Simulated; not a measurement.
## HfO2: alloy series

Consider HfO2 in the fluorite structure (space group Fm-3m, No. 225).

```
HfO2
1.0
    0.00000     2.52190     2.52190
    2.52190     0.00000     2.52190
    2.52190     2.52190     0.00000
Hf O
1 2
Direct
  0.00000   0.00000   0.00000
  0.25000   0.25000   0.25000
  0.75000   0.75000   0.75000
```

The other end (x = 1) is ZrO2 in the fluorite structure (space group Fm-3m, No. 225): 10.82 Å³/atom, gap 3.33 eV; this end may not be an ambient phase.

Zr replaces a fraction x of Hf; each row is one arrangement (x, atoms in the cell, starting space group or random), fully relaxed.

All numbers come from PBEsol (PAW; 420 eV plane waves; spin-orbit coupling left out).

Notes on the quantities. bowing parameter b of this ordering: Eg = [1−x] Eg[0] + x Eg[1] − b x [1−x]; gap character: in this cell's own zone, which can be folded.

```csv
case,bowing parameter b of this ordering,density,gap character
base,–,10.90 g/cm³,–
"x(Zr) = 0.25, 12 atoms, I4/mmm",0.9 eV,9.74 g/cm³,(withheld)
"x(Zr) = 0.25, 12 atoms, Pm-3m",1.2 eV,9.74 g/cm³,direct at Γ
"x(Zr) = 0.25, 12 atoms, Cmmm",1.0 eV,9.74 g/cm³,(withheld)
"x(Zr) = 0.333, 9 atoms, P-3m1",0.3 eV,9.35 g/cm³,"indirect, M → Γ"
"x(Zr) = 0.333, 9 atoms, I4/mmm",0.4 eV,9.35 g/cm³,(withheld)
"x(Zr) = 0.5, 12 atoms, C2/m",0.2 eV,8.59 g/cm³,(withheld)
"x(Zr) = 0.5, 12 atoms, I4_1/amd",0.2 eV,8.59 g/cm³,direct at Γ
"x(Zr) = 0.667, 9 atoms, Immm",0.2 eV,7.82 g/cm³,"indirect, R → Γ"
"x(Zr) = 0.75, 12 atoms, P4/mmm",0.6 eV,7.44 g/cm³,"indirect, M → Γ"
```

### Question
Complete the table.

### Answer

- x(Zr) = 0.25, 12 atoms, I4/mmm, gap character: direct at M
- x(Zr) = 0.25, 12 atoms, Cmmm, gap character: indirect, T → Γ
- x(Zr) = 0.333, 9 atoms, I4/mmm, gap character: indirect, X → Γ
- x(Zr) = 0.5, 12 atoms, C2/m, gap character: indirect, Y₂ → Γ

Each cell is one ordered arrangement of few atoms, which overstates ordering effects compared with a random alloy. Spin-orbit coupling, missing from the scalar runs, can matter with Hf. Whether these cells are dynamically stable was not tested. This is not the structure that HfO2 has at room temperature and ambient pressure. This is not the structure that ZrO2 has at room temperature and ambient pressure. k-point labels follow each cell's own Brillouin zone.
